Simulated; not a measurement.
# CoSi2, response to strain and stress

Start from a hypothetical AlB2-type cell of CoSi2 (space group P6/mmm, No. 191; relaxed with 0.1 eV smearing). Real CoSi2 has the cubic fluorite structure.

```
CELL_PARAMETERS angstrom
      4.11957     0.00000     0.00000
     -2.05978     3.56765     0.00000
      0.00000     0.00000     2.47911
ATOMIC_POSITIONS crystal
  Co 0.00000 0.00000 0.00000
  Si 0.33333 0.66667 0.50000
  Si 0.66667 0.33333 0.50000
```

Cartesian axes are those of the cell as printed.

Atoms relax in every strained cell; under biaxial strain the out-of-plane vector relaxes, under stress the whole cell.

The values are results of PBEsol, without spin-orbit coupling, not measurements.

```json
[
 {"variant": "base", "volume per atom": "12.15 Å³", "pressure": "0.0 GPa", "space group": "P6/mmm (No. 191)"},
 {"variant": "biaxial strain +1.61 %, plane normal [001]", "volume per atom": "12.44 Å³", "pressure": "-3.3 GPa", "space group": "P6/mmm (No. 191)"},
 {"variant": "biaxial strain +2.49 %, plane normal [001]", "volume per atom": "12.61 Å³", "pressure": "-4.8 GPa", "space group": "P6/mmm (No. 191)"},
 {"variant": "uniaxial strain ε_xx = −5.72 %", "volume per atom": "11.45 Å³", "pressure": "11.0 GPa", "space group": "Cmmm (No. 65)"},
 {"variant": "uniaxial strain ε_xx = +0.94 %", "volume per atom": "12.26 Å³", "pressure": "-1.4 GPa", "space group": "Cmmm (No. 65)"},
 {"variant": "tensor shear ε_xy = −3.53 %", "volume per atom": "12.13 Å³", "pressure": "0.6 GPa", "space group": "P2/m (No. 10)"}
]
```

Relaxations can't break the symmetry they start with. The hexagonal cell is held by symmetry and is elastically unstable to in-plane shear: a small strain along x gives a larger stress along y than along x. In one run the seeded moments were lost during the SCF. Run without spin polarisation: CoSi2.
